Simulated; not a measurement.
One structure in several materials: (110) film, 9 layers, bare. Model cells with vacuum, each cut from its own PBE crystal and relaxed in the symmetry of the start; in-plane lattice held, smallest surface cell. Spin was allowed only where a name says so.

Candidates: AlP (zinc blende); ZnTe (zinc blende); AlAs (zinc blende); AlSb (zinc blende). No spin-orbit coupling.

Put the candidates in order of gap, lowest first, for PBE run with an electronic-structure code.

AlSb (zinc blende) (0.70 eV), AlAs (zinc blende) (0.99 eV), AlP (zinc blende) (1.2 eV), ZnTe (zinc blende) (1.4 eV)
